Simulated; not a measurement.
For spinel CdAl2O4, PBEsol (PAW) gives:

| Property | Value |
|---|---|
| equilibrium lattice constant a | 8.380 Å |
| cohesive energy | 5.70 eV/atom |
| band gap at the measured cell (atoms relaxed with PBEsol) | 2.80 eV |

Q: What does HSE06 (PAW) give for the same quantities?

A: 
- lattice constant a: 8.367 Å (falls by 0.2 %)
- cohesive energy: 5.20 eV/atom (drops by 0.50 eV/atom)
- band gap at the measured cell (atoms relaxed with PBEsol): 4.54 eV (increases by 1.74 eV)

Changes are worked out from the printed values.

Unless a cell is named, each level is at its own relaxed cell (PBEsol 10.51, HSE06 10.46 Å³/atom).

Spin–orbit coupling is included only where a level's name says +SOC; with heavier elements it mostly lowers gaps and can invert bands. Density-functional gaps are differences of (generalised) Kohn–Sham levels.

The program's density-functional and Hartree–Fock values are scalar-relativistic unless marked +SOC, with PAW data made under PBE.
